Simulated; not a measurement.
Input:

End structure of the (0001) surface of wurtzite AlN, Al-terminated, SH on every top atom (bottom of the slab: 3 H on 4 bottom sites):

```xyz
51
Lattice="6.2605 0.0000 0.0000 -3.1303 5.4218 0.0000 0.0000 0.0000 30.5000" Properties=species:S:1:pos:R:3 pbc="T T T"
N      1.5668     0.9027     9.2209
N      4.6938     0.9026     9.2209
N      0.0001     3.6163     9.2209
N      3.1304     3.6145     9.2177
Al     0.0001     1.8072     9.8232
Al     3.1303     1.8834     9.7932
Al    -1.6310     4.4800     9.7932
Al     1.6311     4.4800     9.7932
N      0.0000     1.8073    11.7037
N      3.1303     1.8073    11.7037
N     -1.5651     4.5181    11.7037
N      1.5651     4.5181    11.7037
Al     1.5651     0.9036    12.2982
Al     4.6954     0.9036    12.2982
Al     0.0000     3.6145    12.2982
Al     3.1303     3.6145    12.2982
N      1.5651     0.9041    14.1960
N      4.6999     0.9028    14.1961
N      0.0018     3.6090    14.1961
N      3.1328     3.6135    14.1972
Al     0.0019     1.8044    14.8237
Al     3.1331     1.8065    14.8168
Al    -1.5625     4.5170    14.8169
Al     1.5673     4.5152    14.8169
N      0.0028     1.8010    16.7187
N      3.1363     1.8063    16.7148
N     -1.5588     4.5178    16.7148
N      1.5676     4.5121    16.7148
Al     1.5723     0.9034    17.3381
Al     4.6975     0.8962    17.3379
Al     0.0027     3.6079    17.3379
Al     3.1369     3.6145    17.3365
N      1.5800     0.9082    19.2360
N      4.6976     0.8869    19.2360
N      0.0026     3.5981    19.2360
N      3.1449     3.6192    19.2352
Al     0.0040     1.7882    19.8552
Al     3.1478     1.8118    19.8558
Al    -1.5475     4.5226    19.8557
Al     1.5693     4.4991    19.8558
H      1.5558     0.9090     8.1926
H      4.7048     0.9090     8.1926
H      0.0001     3.6036     8.1926
S     -0.0310     1.6652    22.1340
H      1.3878     1.7451    22.2636
S      3.2371     1.9031    22.1342
H      3.8787     0.6343    22.2621
S     -1.4584     4.6138    22.1342
H     -0.8171     3.3449    22.2622
S      1.5341     4.3760    22.1345
H      2.9528     4.4564    22.2644
```

Set-up: 51 atoms, 14.3 Å thick at the start with caps and adatoms; mesh 4x4x1; 0.025 eV smearing; dipole correction on; 8 atoms held, the rest relaxed; no symmetry held; spin-polarised, no spin-orbit, no U. The starting moment vanished. It is one candidate, not shown to be the stable structure of the face.

**Question.** Estimate the highest filled level below the top vacuum level that PBE returns for this input.

**Answer.** 5.68 eV

**Question.** What is the computed gap of the slab on its k-mesh (PBE)?

**Answer.** 0.62 eV
